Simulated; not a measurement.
Pair distribution function (As-In) of InAs (zinc blende), cell In32As32, with the crystal as the starting point, above the temperature where the real material decomposes or loses its volatile element at ambient pressure [in the run: it stayed crystalline; mean temperature 1090 K (target 1020 K); density 5.05 g/cm³, volume +12 % from the start crystal's; mean pressure -0.6 GPa against a target of 0; Γ point only, which a denser mesh shifts by -0.6 GPa in pressure and 0.05 eV/Å in forces], from MD at 1090 K. Level of theory: PBE (plane waves, PAW). Volume per atom 31.19 Å³, mean pressure -0.6 GPa.

```
r (Å) | g(r)
     1.74 |  0.00
     1.78 |  0.00
     1.82 |  0.00
     1.86 |  0.00
     1.90 |  0.00
     1.94 |  0.00
     1.98 |  0.00
     2.02 |  0.00
     2.06 |  0.00
     2.10 |  0.00
     2.14 |  0.00
     2.18 |  0.00
     2.22 |  0.00
     2.26 |  0.00
     2.30 |  0.00
     2.34 |  0.01
     2.38 |  0.10
     2.42 | # 0.32
     2.46 | ### 0.84
     2.50 | ######## 1.86
     2.54 | ############# 3.25
     2.58 | ################### 4.62
     2.62 | ######################## 5.73
     2.66 | ############################ 6.82
     2.70 | ############################## 7.24
     2.74 | ############################ 6.82
     2.78 | ########################## 6.38
     2.82 | ###################### 5.39
     2.86 | ################## 4.24
     2.90 | ############# 3.25
     2.94 | ########### 2.63
     2.98 | ####### 1.70
     3.02 | ###### 1.38
     3.06 | #### 0.89
     3.10 | ### 0.69
     3.14 | ## 0.45
     3.18 | # 0.30
     3.22 | # 0.23
     3.26 |  0.12
     3.30 |  0.10
     3.34 |  0.05
     3.38 |  0.04
     3.42 |  0.03
     3.46 |  0.02
     3.50 |  0.02
     3.54 |  0.01
     3.58 |  0.01
     3.62 |  0.00
     3.66 |  0.00
     3.70 |  0.01
     3.74 |  0.00
     3.78 |  0.01
     3.82 |  0.01
     3.86 |  0.01
     3.90 |  0.00
     3.94 |  0.00
     3.98 |  0.00
     4.02 |  0.03
     4.06 |  0.03
     4.10 |  0.04
     4.14 |  0.04
     4.18 |  0.06
     4.22 |  0.05
     4.26 |  0.09
     4.30 | # 0.13
     4.34 | # 0.16
     4.38 | # 0.17
     4.42 | # 0.26
     4.46 | # 0.31
     4.50 | ## 0.39
     4.54 | ## 0.45
     4.58 | ## 0.53
     4.62 | ### 0.67
     4.66 | ### 0.81
     4.70 | #### 0.91
     4.74 | ##### 1.10
     4.78 | ##### 1.26
     4.82 | ###### 1.48
     4.86 | ###### 1.52
     4.90 | ####### 1.68
     4.94 | ####### 1.80
     4.98 | ######## 1.89
     5.02 | ######### 2.14
     5.06 | ######### 2.26
     5.10 | ########## 2.33
     5.14 | ######### 2.28
     5.18 | ########## 2.38
     5.22 | ########## 2.37
     5.26 | ########## 2.37
     5.30 | ########## 2.42
```

State where the first shell ends and the number of neighbours in it.

g is almost nil (0.01 at most) from 3.6 to 3.9 Å, so any cut there serves; 4.0 In round each As and 4.0 As round each In in the shell, from n = 4πρ∫r²g(r)dr, where ρ is the number density of the neighbouring element alone (half the atoms).
